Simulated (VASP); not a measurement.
## ZrN: energy against strain

ZrN (rock salt, Fm-3m, 11.807 Å³/atom and stress up to 0.07 GPa in the relaxed cell, cube axes along x, y and z) under an equal strain ε along x and y, with z held. PBEsol in VASP (plane waves, PAW), 600 eV, 16×16×16 Γ-centred mesh, Methfessel-Paxton smearing 0.10 eV; ions are relaxed, or left where forces stay under 0.02 eV/Å, within the symmetry of each cell.

Here s stands for strain and y for E less E0.

| strain (%) | E less E0 (meV/atom) |
|---|---|
| -1.50 | 12.57 |
| -1.00 | 5.58 |
| -0.50 | 1.45 |
| 0.00 | 0.00 |
| 0.50 | 1.11 |
| 1.00 | 4.60 |
| 1.50 | 10.37 |
| 3.00 | ? |

The 7 complete rows are fitted with a parabola, y against s. Least squares gives y = 0.001 - 0.6357·s + 5.0962·s². Residuals (row less fit): 0.149, -0.153, -0.143, -0.001, 0.153, 0.138, -0.144; standard error 0.180 (degrees of freedom: 4). Twice the quadratic coefficient over the volume, 2 × 5.0962 meV × 10⁴ × 0.1602 / 11.807 Å³, is the elastic constants 2(C11 + C12) = about 1400 GPa.

Task: Estimate the missing y (s = 3.00); what did the run itself give?

Result: y = 0.001 - 0.6357 × 3.0 + 5.0962 × 3.0² = 43.960 meV/atom. The calculation gives 40.10 meV/atom, 3.860 meV/atom below the prediction (9.6 % of the range of y in the table). The row lies outside the fitted rows, so this is an extrapolation. From the scatter of the fitted rows alone, a prediction at this place has a standard error of 0.687 meV/atom, so the miss is 5.6 times that.

A polynomial of degree 3 through the 12 other runs of the series gives 39.85 there, so most of the miss is curvature that the fit leaves out. In a metal these values are sensitive to mesh and smearing; energies are taken to zero smearing, stresses follow the free energy. The runs aren't spin-polarised. For ZrN: the electron count is odd and the run is not spin-polarised, which forces a metal. Rows are the converged runs of the series near zero and its far end, less any whose ions stayed unrelaxed beside relaxed ones; series whose fitted rows scatter by over a few per cent of the range, as at a crossing or softening among them, aren't shown in this form. Most that stay on the fit to the last digits aren't either.
